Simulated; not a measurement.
Base system: a 24-atom supercell of ZrN in the rock salt structure (space group Fm-3m, No. 225) at its relaxed geometry.

```
CELL_PARAMETERS angstrom
      0.00000     4.55229     4.55229
      4.55229    -4.55229     4.55229
      4.55229     4.55229     0.00000
ATOMIC_POSITIONS crystal
  N  0.00000 0.00000 0.00000
  N  0.00000 0.00000 0.50000
  N  0.16667 0.33333 0.16667
  N  0.16667 0.33333 0.66667
  N  0.33333 0.66667 0.33333
  N  0.33333 0.66667 0.83333
  N  0.50000 0.00000 0.00000
  N  0.50000 0.00000 0.50000
  N  0.66667 0.33333 0.16667
  N  0.66667 0.33333 0.66667
  N  0.83333 0.66667 0.33333
  N  0.83333 0.66667 0.83333
  Zr 0.33333 0.16667 0.33333
  Zr 0.33333 0.16667 0.83333
  Zr 0.50000 0.50000 0.50000
  Zr 0.50000 0.50000 0.00000
  Zr 0.66667 0.83333 0.66667
  Zr 0.66667 0.83333 0.16667
  Zr 0.83333 0.16667 0.33333
  Zr 0.83333 0.16667 0.83333
  Zr 0.00000 0.50000 0.50000
  Zr 0.00000 0.50000 0.00000
  Zr 0.16667 0.83333 0.66667
  Zr 0.16667 0.83333 0.16667
```

All numbers come from PBEsol (PAW; 420 eV plane waves; no spin-orbit coupling).

Base values:

- Mean distance from the defect site to its nearest host atoms = 2.28 Å
- Pressure = 0.0 GPa

One thing is altered: one Zr atom is replaced by Mo, atoms relaxed at fixed cell, starting from a slightly rattled geometry.

What does the calculation give for the largest displacement of a host atom from its site in the perfect cell, mean distance from the defect site to its nearest host atoms and pressure after the change?

The largest displacement of a host atom from its site in the perfect cell amounts to 0.04 Å; the mean distance from the defect site to its nearest host atoms stays 2.28 Å; the pressure goes from zero to -3.9 GPa.

In so small a cell the defect repeats every few ångströms: this is an ordered compound, not a dilute defect. The final runs are not spin-polarised. An odd electron count without spin: ZrN. The defect cell is not spin-polarised.
